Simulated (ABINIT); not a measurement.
# Refining one setting for Li2CN2 (I4/mmm, 5 atoms in the cell)

```
Li2CN2
1.0
   -1.81801     1.81801     4.35220
    1.81801    -1.81801     4.35220
    1.81801     1.81801    -4.35220
Li C N
2 1 2
Direct
  0.25000   0.75000   0.50000
  0.75000   0.25000   0.50000
  0.00000   0.00000   0.00000
  0.14128   0.14128   0.00000
  0.85872   0.85872   0.00000
```

Computed with LDA (PW92), PAW (JTH v2.0 LDA PAW) (plane waves; ABINIT 10.0.3).

The starting cell comes from a database of computed structures (which also holds hypothetical and non-ambient phases and stackings), without a prior relaxation at this level.

Held fixed: pseudos = [Li.LDA_PW-JTH.xml, C.LDA_PW-JTH.xml, N.LDA_PW-JTH.xml]; ecut = 26 Ha; pawecutdg = 52 Ha; pawxcdev = 0; occopt = 1; nshiftk = 1; shiftk = 0 0 0; potentials = JTH v2.0 LDA PAW; nband = 12; kptopt = 1; nstep = 100; tolvrs = 1e-10; diemac = 9.

ΔF is the free energy per atom less that of the last row (14 14 14).

The series runs over ngkpt = 1 1 1; 2 2 2; 3 3 3; 4 4 4; 5 5 5; 6 6 6; 7 7 7; 9 9 9; 10 10 10; 12 12 12; 14 14 14.

Q: From which setting on does the gap on the mesh stay within 0.01 eV of the last one?

A: From ngkpt = 10 10 10 on; the one before it is off by 0.036 eV. This reflects which k-points are sampled, not slow convergence: 4 4 4 and 6 6 6 already give the last value, the odd meshes up to 9 9 9 all lie above it, and only even meshes follow in this series.

Q: From which setting on does the energy stay within 10 meV/atom of the last one?

A: From ngkpt = 3 3 3 on; the one before it is off by 25 meV/atom.

```tsv
ngkpt	ΔF (meV/atom)	pressure (GPa)	largest force (eV/Å)	gap on the mesh (eV)	k-points	plane waves
1 1 1	293.5	2.59	0.005	–	1	1226
2 2 2	24.7	-1.95	0.161	3.341	4	1233
3 3 3	0.78	-2.48	0.156	3.718	6	2474
4 4 4	0.07	-2.50	0.159	3.383	13	2472
5 5 5	0.00	-2.50	0.159	3.502	18	2474
6 6 6	-0.01	-2.50	0.159	3.383	30	2476
7 7 7	0.00	-2.50	0.159	3.443	40	2474
9 9 9	0.00	-2.50	0.159	3.419	75	2474
10 10 10	0.00	-2.50	0.159	3.383	102	2474
12 12 12	0.00	-2.50	0.159	3.383	163	2476
14 14 14	0.00	-2.50	0.159	3.383	244	2475
```

Gaps are taken between levels on the mesh. The plane waves are those stored: at 1 1 1 and 2 2 2 time-reversal symmetry lets ABINIT keep only half of them at every k-point, so the jump at 3 3 3 is no change of basis.
